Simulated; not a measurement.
Problem. Name crystals whose electron conductivity mass lies between 0.26 and 0.41 mₑ and whose band gap lies between 1.69 and 2.6 eV, by PBEsol, rigid bands.

Solution. Many crystals can fit; among those computed here:
- Na₂S (Fm-3m): 0.29 mₑ, 2.43 eV
- CaSe (Fm-3m): 0.38 mₑ, 1.88 eV
- K₂Se (Fm-3m): 0.33 mₑ, 2.11 eV
- Rb2S (Fm-3m): 0.34 mₑ, 2.00 eV
- KMgH$_{3}$ (Pm-3m): 0.36 mₑ, 2.36 eV

Masses are for dilute carriers at 300 K, harmonic means over directions unless an axis is named. Spin-orbit coupling is left out.

Formula and space group known from diffraction (Crystallography Open Database), not checked to be the room-temperature form: CaSe (Fm-3m), K2Se (Fm-3m), KMgH3 (Pm-3m), Na2S (Fm-3m), Rb2S (Fm-3m).
